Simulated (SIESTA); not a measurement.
SIESTA run on BaN2 (P1, 6 atoms in the cell): self-consistent single point.

Method of the run: GGA PBEsol, numerical atomic orbitals DZP, PseudoDojo PBEsol standard norm-conserving potentials (rewritten from UPF to PSML) (SIESTA).

The change in words: atoms moved at random. Reference geometry:
```
CELL_PARAMETERS angstrom
      3.58665    -2.22648     0.00000
      3.58665     2.22648     0.00000
     -1.90633     0.00000     7.06027
ATOMIC_POSITIONS crystal
  Ba 0.20407 0.79593 0.75000
  Ba 0.79593 0.20407 0.25000
  N  0.44393 0.15001 0.54520
  N  0.55607 0.84999 0.45480
  N  0.84999 0.55607 0.95480
  N  0.15001 0.44393 0.04520
```

Reference input (self-consistent single point, DFT, GGA PBEsol, numerical atomic orbitals DZP, PseudoDojo PBEsol standard norm-conserving potentials (rewritten from UPF to PSML)): XC.functional = GGA; XC.authors = PBEsol; potentials = PseudoDojo PBEsol standard; PAO.BasisSize = DZP; PAO.EnergyShift = 0.01 Ry; MeshCutoff = 300 Ry; kgrid.MonkhorstPack = 6 6 3; OccupationFunction = FD; ElectronicTemperature = 0.1 eV; MaxSCFIterations = 150; SCF.Mixer.Method = Broyden; SCF.Mixer.Weight = 0.1. This run's input differs from it in these lines:

```diff
@@ -18,8 +18,8 @@
 %block AtomicCoordinatesAndAtomicSpecies
-     0.204070000    0.795930000    0.750000000  1
-     0.795930000    0.204070000    0.250000000  1
-     0.443930000    0.150010000    0.545200000  2
-     0.556070000    0.849990000    0.454800000  2
-     0.849990000    0.556070000    0.954800000  2
-     0.150010000    0.443930000    0.045200000  2
+     0.202292000    0.792705000    0.747052000  1
+     0.790884000    0.209826000    0.252500000  1
+     0.459967000    0.130215000    0.547889000  2
+     0.563106000    0.861439000    0.454653000  2
+     0.846116000    0.566106000    0.953469000  2
+     0.137635000    0.439710000    0.044437000  2
 %endblock AtomicCoordinatesAndAtomicSpecies
```

The program printed (abridged):

```
        iscf     Eharris(eV)        E_KS(eV)     FreeEng(eV)     dDmax    Ef(eV) dHmax(eV)
   scf:    1    -2616.636886    -2640.109965    -2640.281517  1.014109 -4.578884  9.515296
   scf:    2    -2633.343511    -2640.199442    -2640.360786  0.472994 -4.210378  9.899113
   scf:    3    -2643.172091    -2642.966149    -2643.131153  0.275764 -4.076103  3.837544
   scf:    4    -2644.806098    -2644.235536    -2644.380866  0.409071 -3.215136  0.704407
   scf:    5    -2644.198902    -2644.248603    -2644.396094  0.059585 -3.198321  0.744480
   [... 6 lines left out ...]
   scf:   12    -2644.290821    -2644.290827    -2644.438210  0.000185 -3.155123  0.001776
   scf:   13    -2644.290817    -2644.290822    -2644.438210  0.000152 -3.155002  0.001266
   scf:   14    -2644.290815    -2644.290819    -2644.438211  0.000110 -3.154907  0.000911
   scf:   15    -2644.290814    -2644.290817    -2644.438211  0.000060 -3.154846  0.000728
SCF Convergence by DM+H criterion
max |DM_out - DM_in|         :     0.0000599259
max |H_out - H_in|      (eV) :     0.0007282182
SCF cycle converged after 15 iterations

Using DM_out to compute the final energy and forces

siesta: E_KS(eV) =            -2644.2908

siesta: E_KS - E_eggbox =     -2644.2908

siesta: Atomic forces (eV/Ang):
     1   -0.022054    0.182703    0.395815
     2    0.008631   -0.233018   -0.510025
     3    5.203426   10.387912    7.984700
     4   -5.275644  -10.207513   -7.947929
     5   -2.298083    4.760381   -3.406233
     6    2.383639   -4.893002    3.482842
   Tot   -0.000086   -0.002537   -0.000830
   Max   10.387912
   Res    5.141003    sqrt( Sum f_i^2 / 3N )
   Max   10.387912    constrained

   [... lines left out ...]
siesta: FreeEng =     -2644.438211
   [... lines left out ...]
siesta:    -0.006298   -0.017907   -0.037769
siesta:    -0.017907   -0.092242   -0.029978
siesta:    -0.037768   -0.029978   -0.050185

siesta: Cell volume =        112.761378 Ang**3

siesta: Pressure (static):
siesta:                Solid            Molecule  Units
siesta:           0.00053994          0.00230936  Ry/Bohr**3
siesta:           0.04957494          0.21203545  eV/Ang**3
siesta:          79.42780888        339.71824425  kBar
```

The run converged in 15 iterations. Against the reference run the free energy goes up by 152 meV/atom, the pressure goes from 1.95 to 7.94 GPa and the largest force goes from 4.395 to 14.10 eV/Å.

The starting cell comes from a database of computed structures (which also holds hypothetical and non-ambient phases and stackings), without a prior relaxation at this level. For this run, on top of that: atoms moved at random. Values carry the incompleteness of an atom-centred basis. Most of the pressure of about 8 GPa comes from the moved atoms, since the same cell gives 1.95 GPa in the reference geometry; it doesn't measure how far the cell is from its equilibrium volume. Forces in this geometry exceed 1 eV/Å. The run gives no clean gap (levels at the Fermi energy touch, overlap or are partly filled at this smearing), which alone does not show that the compound is a metal.
